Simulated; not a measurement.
Candidates (primitive cells; geometry: relaxed with this functional, without spin-orbit coupling):
A. HfH2 (I4/mmm), a = b = c = 3.234 Å, α = β = 115.01°, γ = 98.88°
B. AuAl2 (Fm-3m), a = b = c = 4.2453 Å, α = β = γ = 60.00°
C. AuSb$_{2}$ (Pa-3), a = 6.675 Å, b = 6.675 Å, c = 6.675 Å, α = 90.00°, β = 90.00°, γ = 90.00°
D. LaSb (Fm-3m), a = 4.5630 Å, b = 4.5630 Å, c = 4.5630 Å, α = 60.00°, β = 60.00°, γ = 60.00°
E. Ti₆O (P-31m), a = b = 5.0501 Å, c = 4.6927 Å, α = β = 90.00°, γ = 120.00°

Problem. Put the candidates in order of resistivity at 300 K, lowest first, for PBEsol, DFPT electron-phonon coupling, linearised Boltzmann equation.

Solution. B (6.0 μΩ·cm), A (11.3 μΩ·cm), C (22 μΩ·cm), D (41 μΩ·cm), E (76 μΩ·cm)

Metals; harmonic phonons alone scatter; means over directions. Halving the electron mesh moves these values by up to 11 %; q meshes are mostly untested. Some of the runs warned that the eigensolver left states short of its tolerance. Spin-orbit coupling is left out.

Formula and space group known from diffraction (Crystallography Open Database), not checked to be the room-temperature form: AuSb2 (Pa-3), HfH2 (I4/mmm), LaSb (Fm-3m), Ti6O (P-31m). The missing spin-orbit coupling can matter for all but Ti6O, including LaSb, a semimetal whose hole pockets come from Sb p bands that it splits.
